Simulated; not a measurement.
1T (CdI2-type) CaI2, treated with PBE (plane waves, PAW).

Settings: plane-wave cutoff 500 eV, scalar-relativistic PAW data made under PBE.

Computed at the level's own relaxed cell.

**Question.** Estimate the volume per atom, lattice constant a and lattice parameter c that the calculation returns.

**Answer.** 
* **volume per atom**: 46.69 Å³/atom
* **lattice constant a**: 4.543 Å
* **lattice parameter c**: 7.835 Å

Note: the cell comes from a level without a dispersion term, which matters for the spacing of layers, chains or molecules; the volume lies 16 % above that of the published cell; the cell has widely spaced layers and the level no dispersion term, so their spacing and the moduli can rest on weak binding.

Spin–orbit coupling is not included.

The computed numbers hold no vibrational or temperature effects.

The program is a code for electronic structure.
